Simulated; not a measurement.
Levels about the gap of amorphous Ge30S30 (60 atoms in a cell of 1522 Å³, 3.43 g/cm³; zone centre alone, so wide bands show as single levels with stretches between that a denser mesh fills), at the geometry that PBE relaxed, where it gives 0.4 GPa on a denser mesh. The participation number counts the atoms over which a state spreads; weights are charges in smoothed Voronoi cells. The levels come from a single point, so bond lengths are those of that geometry. Method of the levels: PBE, scalar-relativistic without spin-orbit coupling. Sampling: the zone centre alone; Fermi-Dirac width 0.05 eV; no spin polarisation.

A CHGNet melt-quench gave the starting glass, which DFT then relaxed. The hot cell started wider than the set density and was brought back towards it in steps. It is the lowest in DFT energy of 4 quenches. It is a model cell: composition and starting density were chosen by hand, and all elements were melted together. No dispersion term was used. Its density started from a set value of 3.43 and ended at 3.43 g/cm³. Cooling (nominally 43 K/ps over its main leg) ran many orders faster than in experiment, which tends to leave more defects and strain. A cell of this size samples the disorder only roughly. The volume was held where the preparation left it and the shape relaxed, at a PBE pressure of 0.4 GPa.

| E - E(highest filled), eV | filling | participation number | largest on | weight Ge | weight S |
|---|---|---|---|---|---|
| -0.63 | filled | 26.4 | Ge, 3 neighbours | 0.41 | 0.59 |
| -0.55 | filled | 29.7 | S, 3 neighbours | 0.37 | 0.63 |
| -0.53 | filled | 32.8 | Ge, 3 neighbours | 0.43 | 0.57 |
| -0.40 | filled | 39.0 | Ge, 3 neighbours | 0.43 | 0.57 |
| -0.26 | filled | 19.1 | Ge, 4 neighbours | 0.62 | 0.38 |
| -0.19 | filled | 39.0 | Ge, 3 neighbours | 0.52 | 0.48 |
| 0.00 | filled | 23.0 | Ge, 3 neighbours | 0.57 | 0.43 |
| 1.01 | empty | 16.4 | Ge, 4 neighbours | 0.68 | 0.32 |
| 1.23 | empty | 32.4 | Ge, 3 neighbours | 0.53 | 0.47 |
| 1.30 | empty | 36.1 | Ge, 3 neighbours | 0.56 | 0.44 |
| 1.39 | empty | 37.9 | Ge, 3 neighbours | 0.62 | 0.38 |
| 1.49 | empty | 34.9 | Ge, 3 neighbours | 0.56 | 0.44 |
| 1.60 | empty | 43.6 | Ge, 4 neighbours | 0.60 | 0.40 |
| 1.65 | empty | 40.5 | Ge, 3 neighbours | 0.60 | 0.40 |

Most localised among these is the empty level at +1.01 eV, on a Ge atom, which has 4 neighbours (S 2.32 Å, Ge 2.60 Å, Ge 2.61 Å, Ge 2.72 Å).
